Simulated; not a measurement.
A 118-atom cell of Li vacancy + Li vacancy + Eu on the Li site in ferroelectric LiNbO3, charge −1, off equilibrium (a step of a relaxation). All values below come from PBE, PAW (plane waves to 420 eV). 2×2×2 Γ-centred k-points, spin-polarised from a moment of 7 μB. The relaxation began from the geometry relaxed at the charge before, with small random moves.

```
118
Lattice="-5.191 8.990 0.000 10.381 0.000 0.000 0.000 0.000 -14.015" Properties=species:S:1:pos:R:3 pbc="T T T"
Li    -0.008    -0.002    -3.069
Li    -0.035     0.040   -10.082
Li     2.616     1.504    -5.511
Li     2.624     1.515   -12.381
Li    -0.040     2.982    -0.755
Li     0.090     2.970    -7.756
Nb    -0.062    -0.012    -6.978
Nb     0.030    -0.014   -14.025
Nb     2.590     1.535    -2.356
Nb     2.649     1.367    -9.341
Nb     0.014     2.983    -4.687
Nb    -0.115     2.943   -11.709
O      1.938     0.041    -3.768
O      3.249    -0.038   -10.742
O      1.606     0.148    -8.400
O      3.624     0.171    -1.486
O      0.950     1.317    -1.461
O      4.263     1.264    -8.409
O     -0.663     1.543   -13.147
O      0.642     1.557    -6.130
O      0.978     1.712   -10.774
O      4.167     1.670    -3.804
O      1.670     2.793    -3.776
O      3.640     2.530   -10.886
O      2.030     2.995    -8.495
O      3.250     3.038    -1.444
O     -1.608     3.160    -6.076
O      1.613     3.212   -13.032
O     -1.001     4.165   -13.199
O      0.951     4.279    -6.118
Li     5.174     0.009    -3.120
Li     5.253     0.015    -9.988
Li     7.763     1.506    -5.364
Li     7.804     1.487   -12.437
Li     5.196     2.994    -0.778
Li     5.170     2.984    -7.731
Nb     5.237    -0.058    -6.978
Nb     5.138    -0.005   -14.065
Nb     7.774     1.482    -2.351
Nb     7.776     1.474    -9.312
Nb     5.172     3.001    -4.696
Nb     5.332     2.959   -11.750
O      7.136     0.026    -3.770
O      8.437     0.121   -10.799
O      6.698     0.229    -8.447
O      8.795     0.179    -1.467
O      6.125     1.289    -1.468
O      9.434     1.302    -8.425
O      4.563     1.535   -13.193
O      5.832     1.507    -6.098
O      6.230     1.618   -10.797
O      9.384     1.679    -3.781
O      6.830     2.777    -3.813
O      8.642     2.786   -10.794
O      7.125     3.047    -8.455
O      8.407     3.042    -1.495
O      3.618     3.181    -6.155
O      6.760     3.149   -13.159
O      4.226     4.290   -13.065
O      6.112     4.273    -6.124
Li    -2.602     4.481    -3.116
Li    -2.659     4.430    -9.998
Li    -0.029     5.955    -5.386
Li    -2.586     7.510    -0.801
Li    -2.608     7.507    -7.624
Nb    -2.595     4.474    -6.987
Nb    -2.566     4.532   -14.079
Nb     0.035     5.979    -2.336
Nb    -0.112     5.982    -9.342
Nb    -2.600     7.508    -4.660
Nb    -2.543     7.431   -11.716
O     -0.624     4.531    -3.788
O      0.376     4.538   -10.797
O     -1.055     4.634    -8.404
O      0.998     4.652    -1.418
O     -1.670     5.774    -1.452
O      1.553     5.635    -8.473
O     -3.248     6.023   -13.124
O     -1.978     6.017    -6.090
O     -1.698     6.148   -10.678
O      1.586     6.163    -3.729
O     -0.962     7.269    -3.753
O      0.979     7.306   -10.682
O     -0.673     7.520    -8.401
O      0.656     7.508    -1.442
O     -4.206     7.675    -6.083
O     -1.095     7.728   -13.164
O     -3.545     8.813   -13.108
O     -1.656     8.749    -6.104
Li     2.616     4.504    -3.065
Eu     2.608     4.476   -10.382
Li     5.203     5.998    -5.378
Li     5.132     6.062   -12.386
Li     2.620     7.502    -0.744
Nb     2.601     4.558    -7.018
Nb     2.587     4.513   -13.982
Nb     5.182     5.997    -2.337
Nb     5.266     6.126    -9.349
Nb     2.595     7.481    -4.687
Nb     2.498     7.612   -11.701
O      4.548     4.530    -3.775
O      5.778     4.494   -10.758
O      4.178     4.780    -8.479
O      6.171     4.654    -1.458
O      3.536     5.789    -1.449
O      6.863     5.808    -8.426
O      2.069     6.040   -13.067
O      3.264     6.002    -6.028
O      3.736     6.394   -10.855
O      6.760     6.165    -3.784
O      4.236     7.280    -3.752
O      6.159     7.300   -10.809
O      4.643     7.631    -8.461
O      5.854     7.541    -1.448
O      0.961     7.621    -6.012
O      4.191     7.710   -13.165
O      1.643     8.780   -13.140
O      3.539     8.829    -6.013
```

Q: Which atoms (counted from 1) feel the largest forces, and how much energy is released by the end of this relaxation?

A: 
```tsv
atom	Fx	Fy	Fz	size (eV/Å)
Nb10	-0.11	0.17	0.29	0.36
Nb96	0.03	0.02	-0.34	0.34
O14	0.02	-0.16	-0.18	0.24
Nb71	0.03	0.12	0.21	0.24
Nb69	0.09	0.00	0.20	0.22
```
Relaxation lowers the energy by 0.073 eV.
